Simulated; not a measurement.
The parent structure is TaC in the rock salt structure (space group Fm-3m, No. 225; a = 4.476 Å; relaxed with 0.1 eV smearing). Axes: x, y, z lie along the cube axes.

Structures relaxed with DFT with PBE, PAW potentials and a 420 eV plane-wave cutoff, no SOC, earlier PAW set.

Base:

Simulated powder pattern, Cu Kα1, λ = 1.54056 Å (kinematic, ideal powder, no thermal factors, no anomalous dispersion; the 14 strongest lines at most, above 2 %, up to 2θ = 90°):

```
2θ (°)  I/Imax (%)    hkl
------  ----------  -----
34.68          100  (111)
40.26           63  (200)
58.25           43  (220)
69.61           43  (311)
73.19           15  (222)
87.00          7.3  (400)
```

After one change:

Simulated powder pattern, Cu Kα1, λ = 1.54056 Å (kinematic, ideal powder, no thermal factors, no anomalous dispersion; the 14 strongest lines at most, above 2 %, up to 2θ = 90°):

```json
[
 {"2θ (°)": "35.23", "I/Imax (%)": "100"},
 {"2θ (°)": "40.26", "I/Imax (%)": "44"},
 {"2θ (°)": "42.15", "I/Imax (%)": "19"},
 {"2θ (°)": "58.25", "I/Imax (%)": "15"},
 {"2θ (°)": "59.71", "I/Imax (%)": "28"},
 {"2θ (°)": "69.94", "I/Imax (%)": "30"},
 {"2θ (°)": "72.57", "I/Imax (%)": "13"},
 {"2θ (°)": "74.48", "I/Imax (%)": "15"},
 {"2θ (°)": "87.00", "I/Imax (%)": "5.1"}
]
```

**Question.** Name the change that was made.
A. uniaxial stress, 8 GPa compression along x
B. uniaxial strain ε_zz = −4.29 %
C. biaxial strain −4.02 %, plane normal [110], relaxed out of plane
D. isotropic strain +5.07 %

**Answer.** B, uniaxial strain ε_zz = −4.29 %. Its volume per atom is 10.73 Å³ against 11.21 Å³, and its space group is I4/mmm (No. 139).

Stability under load was not tested beyond the relaxation. All final runs are without spin polarisation.
